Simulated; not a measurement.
**Al2CdS4: uniaxial strain ε_zz = −2.25 %**

Take Al2CdS4 (space group I-4, No. 82; a = 5.521 Å, c = 10.154 Å) as the base. Axes: x, y, z lie along a, b, c of the conventional cell.

The change: the cell is compressed by 2.25 % along z with no lateral relaxation, atoms relaxed at fixed cell.

Method: PBEsol (PAW; 420 eV plane waves; no SOC). Settings: 9×9×9 k-points, 0.05 eV Fermi–Dirac smearing.

- Volume per atom: 21.61 Å³ (base 22.11 Å³)
- Space group: I-4 (No. 82) (base I-4 (No. 82))
- Shortest interatomic distance: 2.255 Å (base 2.261 Å)
- Energy relative to the base (free energy F): +2.0 meV/atom
- Pressure (mean of the normal stresses, compression positive): 9.7 kbar (base 0.0 kbar)
- Band gap: 2.86 eV (base 2.82 eV)
- Gap character: indirect, k = (0.222, -0.222, 1/3) in the run's primitive reciprocal basis → Γ (base indirect, k = (0.222, -0.222, 1/3) in the run's primitive reciprocal basis → Γ)
- Smallest direct gap: 2.90 eV (base 2.87 eV)
- Electron mass: 0.46 mₑ along z, 0.23 mₑ across (at Γ) (base 0.36 mₑ along c, 0.23 mₑ across (at Γ))
- Largest internal atomic displacement: 0.025 Å
- Stress (xx, yy, zz, yz, xz, xy; compression positive): (0.82, 0.82, 1.28, 0.00, 0.00, 0.00) GPa

Masses are band curvatures over ±0.01 Å⁻¹ around the edge. Gaps are read on the SCF mesh and a high-symmetry path. Whether these cells are dynamically stable was not tested.
